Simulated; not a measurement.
**PbS under a change: uniaxial strain ε_yy = −0.30 %**

Base system: PbS in the rock salt structure (space group Fm-3m, No. 225; a = 5.903 Å). Axes: x, y, z lie along the cube axes.

Now apply this change: the cell is compressed by 0.30 % along y with no lateral relaxation, atoms relaxed at fixed cell.

Computed with PBEsol (PAW; 420 eV plane waves; spin-orbit coupling left out). Γ-centred 10×10×10 mesh, Fermi–Dirac width 0.05 eV.

```tsv
quantity	base	changed	shift
volume per atom	25.71 Å³	25.63 Å³	-0.08 Å³
space group	Fm-3m (No. 225)	I4/mmm (No. 139)	–
shortest interatomic distance	2.951 Å	2.942 Å	-0.009 Å
energy relative to the base (free energy F)	0 meV/atom	+0.1 meV/atom	+0.1 meV/atom
band gap (direct, at the L point of the rock salt cell; without spin-orbit coupling)	0.19 eV	0.18 eV	-0.01 eV
stress (xx, yy, zz, yz, xz, xy; compression positive)	–	(0.05, 0.45, 0.05, 0.00, 0.00, 0.00) GPa	–
```

Final structure:

```
PbS
1.0
    0.00000     2.94246     2.95132
    2.95132     0.00000     2.95132
    2.95132     2.94246     0.00000
S Pb
1 1
Direct
  0.00000   0.00000   0.00000
  0.50000   0.50000   0.50000
```

Cost of the whole job for the changed cell (relaxation, final SCF and bands): roughly 10 core-seconds.

Spin-orbit coupling, missing from the scalar runs, can matter with Pb. Stability against distortions was not tested. The zero or small gap of PbS can change with the level of theory.
